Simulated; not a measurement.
Band offset of MgTe/CdTe (001) on MgTe by the potential line-up, from a (001) superlattice of 6 double layers of MgTe and 6 of CdTe (both in the zinc blende type), in-plane lattice that of MgTe strained by -2 %; the cell holds Mg6Te12Cd6 (MgTe held in this type, which need not be the stable form). Offsets are the edge of CdTe less that of MgTe.

Methods: PBE (plane waves to 420 eV, PAW); HSE06 (plane waves to 420 eV, PAW). Geometries and values that name no level are of the first. No spin–orbit coupling; with elements this heavy it can move edges by tenths of an eV. Its k-point mesh 5×5×1, Fermi–Dirac width 0.01 eV. HSE06 ran on meshes of its own (5×5×3); its edges and gaps are taken over the mesh and over extra points off it, mostly where PBE has its edges.

```tsv
quantity (eV)	MgTe	CdTe
valence edge over the bulk's mean potential (HSE06)	-0.841	-0.375
conduction edge over the same (HSE06)	2.345	1.014
```

In the superlattice the mean electrostatic potential energy in CdTe lies +0.239 eV against that in MgTe (PBE).

Task: Work out the offsets and the type of alignment.

Result: Valence: -0.375 − (-0.841) + (+0.239) = +0.70 eV. Conduction: 1.014 − (2.345) + (+0.239) = -1.09 eV. The junction is type I (straddling).
